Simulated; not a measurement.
Defect migration in beta Ga2O3 with all lengths changed by -1 %: interstitial Cu, charge state +1. Level of theory: PBE, PAW (plane waves to 420 eV).

Settings: 120 host sites, the strained lattice (strain from the relaxed PBE one, atoms relaxed), the Γ point alone, smearing 0.01 eV, spin-restricted, no image-charge correction. No zero-point or tunnelling terms. The charge state is imposed; whether it is stable for some Fermi level was not computed. Sites that were not tried may lie lower.

Image 3 of the converged band (a concerted move, in which Cu travels most), 1.45 eV above the start, with the true forces in eV/Å:

```xyz
121
Lattice="12.330 0.000 0.000 0.000 9.158 0.000 -2.755 0.000 11.306" Properties=species:S:1:pos:R:3:forces:R:3 pbc="T T T"
Ga     0.044    -0.006     4.506   -0.0019   -0.0015   -0.0003
Ga    -1.350    -0.006    10.144   -0.0023   -0.0006   -0.0072
Ga     0.028     3.056     4.498   -0.0100   -0.0033   -0.0043
Ga    -1.365     3.044    10.142   -0.0035   -0.0020   -0.0035
Ga     0.029     6.086     4.499   -0.0089    0.0065   -0.0060
Ga    -1.359     6.104    10.143   -0.0116    0.0021   -0.0031
Ga     4.736     1.532     1.165    0.0398   -0.0109   -0.0177
Ga     3.384     1.518     6.794   -0.0073    0.0027   -0.0018
Ga     4.743     4.570     1.158   -0.0030    0.0023    0.0012
Ga     3.394     4.570     6.814   -0.0062    0.0018   -0.0011
Ga     4.736     7.609     1.164    0.0384    0.0211   -0.0127
Ga     3.386     7.625     6.797   -0.0117   -0.0006   -0.0085
Ga     1.497     1.517     1.764    0.0165    0.0016   -0.0053
Ga     0.160     1.518     7.420   -0.0038    0.0013    0.0006
Ga     1.505     4.572     1.755    0.0011   -0.0002   -0.0040
Ga     0.170     4.573     7.407   -0.0077   -0.0016   -0.0106
Ga     1.497     7.628     1.765    0.0188   -0.0023   -0.0051
Ga     0.161     7.628     7.420   -0.0047   -0.0002    0.0008
Ga     3.235    -0.007     3.854    0.0090    0.0013   -0.0145
Ga     1.877    -0.005     9.510   -0.0109    0.0010    0.0183
Ga     3.212     3.058     3.872   -0.0001   -0.0036   -0.0023
Ga     1.836     3.062     9.525   -0.0245    0.0121   -0.0002
Ga     3.212     6.085     3.874    0.0004   -0.0001   -0.0044
Ga     1.842     6.087     9.523   -0.0292   -0.0051    0.0028
O      1.896    -0.006     0.611   -0.0030   -0.0001    0.0015
O      0.549    -0.006     6.271   -0.0018    0.0004   -0.0005
O      1.883     3.037     0.609   -0.0051    0.0014   -0.0001
O      0.536     3.040     6.263   -0.0084   -0.0029   -0.0031
O      1.886     6.108     0.611   -0.0049   -0.0019   -0.0006
O      0.537     6.105     6.263   -0.0087    0.0020   -0.0025
O      2.886     1.514     5.023    0.0108   -0.0035   -0.0080
O      1.555     1.512    10.687   -0.0219    0.0117    0.0016
O      2.843     4.571     5.047   -0.0018    0.0007   -0.0006
O      1.466     4.575    10.699   -0.0187   -0.0019    0.0051
O      2.889     7.630     5.025    0.0102    0.0034   -0.0063
O      1.557     7.635    10.687   -0.0237   -0.0145   -0.0002
O      1.346    -0.007     3.168    0.0021    0.0015   -0.0015
O     -0.009    -0.006     8.834   -0.0033   -0.0005   -0.0016
O      1.339     3.045     3.166    0.0043   -0.0017    0.0017
O     -0.022     3.032     8.832   -0.0164   -0.0004   -0.0049
O      1.340     6.097     3.167    0.0028    0.0033    0.0022
O     -0.019     6.115     8.831   -0.0119    0.0009   -0.0041
O      3.403     1.523     2.471    0.0206   -0.0058   -0.0094
O      2.060     1.520     8.117   -0.0070    0.0034   -0.0024
O      3.401     4.570     2.465    0.0005    0.0021   -0.0006
O      2.029     4.575     8.105   -0.0199   -0.0028   -0.0081
O      3.403     7.621     2.472    0.0191    0.0052   -0.0111
O      2.060     7.628     8.117   -0.0051   -0.0044   -0.0016
O      5.732    -0.008     1.526    0.0581   -0.0050   -0.0897
O      4.419    -0.006     7.045   -0.0089   -0.0010   -0.0047
O      5.763     3.047     1.445   -0.0003    0.0070    0.0007
O      4.415     3.038     7.066   -0.0101   -0.0008   -0.0044
O      5.758     6.093     1.450    0.0053   -0.0022    0.0023
O      4.414     6.103     7.065   -0.0094    0.0018    0.0000
O     -0.957     1.519     4.220   -0.0160   -0.0072   -0.0070
O     -2.360     1.512     9.855   -0.0165   -0.0048    0.0078
O     -0.985     4.572     4.204    0.0020   -0.0015   -0.0024
O     -2.346     4.576     9.851    0.0009   -0.0021   -0.0028
O     -0.954     7.624     4.221   -0.0166    0.0065   -0.0067
O     -2.360     7.633     9.858   -0.0127    0.0071    0.0088
Ga     6.080     1.565     4.578   -0.0107    0.0115    0.0305
Ga     4.747     1.640     9.922   -0.1542   -0.0459   -0.0211
Ga     6.172     4.572     4.472   -0.0006    0.0003    0.0138
Ga     4.826     4.577    10.140   -0.0002    0.0054    0.0124
Ga     6.073     7.578     4.587   -0.0010   -0.0170    0.0254
Ga     4.752     7.521     9.945   -0.1675    0.0443   -0.0403
Ga    10.884    -0.007     1.189    0.0312    0.0006    0.0672
Ga     9.564    -0.007     6.827   -0.0098   -0.0008    0.0129
Ga    10.910     3.046     1.151    0.0005    0.0068    0.0043
Ga     9.589     3.052     6.828   -0.0098   -0.0074   -0.0050
Ga    10.909     6.098     1.153   -0.0052   -0.0009   -0.0002
Ga     9.588     6.092     6.832   -0.0086    0.0061   -0.0061
Ga     7.455    -0.018     2.431   -0.3577    0.0284   -0.0403
Ga     6.343    -0.006     7.410   -0.0169   -0.0015    0.0306
Ga     7.683     3.088     1.751   -0.0045    0.0215    0.0291
Ga     6.351     3.062     7.402   -0.0164    0.0012    0.0253
Ga     7.679     6.061     1.760   -0.0085   -0.0009    0.0326
Ga     6.345     6.081     7.410   -0.0077    0.0020    0.0164
Ga     9.481     1.548     3.940   -0.0221   -0.0341   -0.0239
Ga     8.062     1.528     9.532   -0.0176    0.0090   -0.0017
Ga     9.428     4.571     3.883    0.0001    0.0008    0.0151
Ga     8.072     4.575     9.525    0.0004    0.0029   -0.0022
Ga     9.485     7.593     3.945   -0.0324    0.0350   -0.0274
Ga     8.062     7.619     9.533   -0.0200   -0.0095    0.0001
O      8.121     1.817     0.394   -0.0409    0.0906   -0.0584
O      6.732     1.524     6.266   -0.0002   -0.0034    0.0233
O      8.075     4.583     0.598   -0.0134   -0.0100    0.0115
O      6.706     4.574     6.235   -0.0039   -0.0005    0.0117
O      8.083     7.378     0.432   -0.0068   -0.1152   -0.0903
O      6.729     7.618     6.273   -0.0014    0.0028    0.0223
O      9.054    -0.008     5.052   -0.0216    0.0016    0.0189
O      7.628    -0.005    10.700   -0.0393    0.0018    0.0426
O      9.079     3.062     5.058   -0.0056   -0.0154   -0.0162
O      7.715     3.055    10.672    0.0093    0.0008    0.0018
O      9.081     6.080     5.061   -0.0060    0.0156   -0.0156
O      7.698     6.096    10.676    0.0218   -0.0098   -0.0014
O      7.483     1.617     3.292   -0.0347   -0.0036   -0.0195
O      6.179     1.534     8.768   -0.0522    0.0018    0.0331
O      7.520     4.571     3.172   -0.0007   -0.0004    0.0195
O      6.160     4.571     8.822   -0.0012   -0.0012    0.0071
O      7.480     7.518     3.304   -0.0323    0.0020   -0.0125
O      6.175     7.612     8.777   -0.0436    0.0064    0.0353
O      9.549    -0.009     2.553   -0.0653   -0.0017    0.0066
O      8.225    -0.007     8.139   -0.0119   -0.0001    0.0243
O      9.570     3.029     2.478   -0.0114   -0.0039   -0.0075
O      8.235     3.057     8.115   -0.0073   -0.0048    0.0009
O      9.570     6.117     2.480   -0.0123    0.0011   -0.0043
O      8.233     6.090     8.119   -0.0089    0.0075   -0.0017
O     11.899     1.510     1.449    0.0098    0.0090    0.0042
O     10.575     1.514     7.090   -0.0078    0.0003    0.0066
O     11.912     4.573     1.445   -0.0032   -0.0018    0.0054
O     10.592     4.572     7.108   -0.0152    0.0006   -0.0086
O     11.900     7.634     1.448    0.0081   -0.0094    0.0047
O     10.574     7.630     7.091   -0.0076    0.0010    0.0075
O      5.191    -0.007     4.191    0.0337    0.0010   -0.0240
O      3.831    -0.001     9.761   -0.0639   -0.0006    0.0633
O      5.132     3.073     4.199   -0.0021    0.0050    0.0022
O      3.742     3.130     9.766   -0.0242    0.0252   -0.0143
O      5.130     6.069     4.200   -0.0050   -0.0039    0.0032
O      3.750     6.029     9.771   -0.0348   -0.0315   -0.0097
Cu     5.297     0.021    11.646    1.4798   -0.0302    0.0222
```
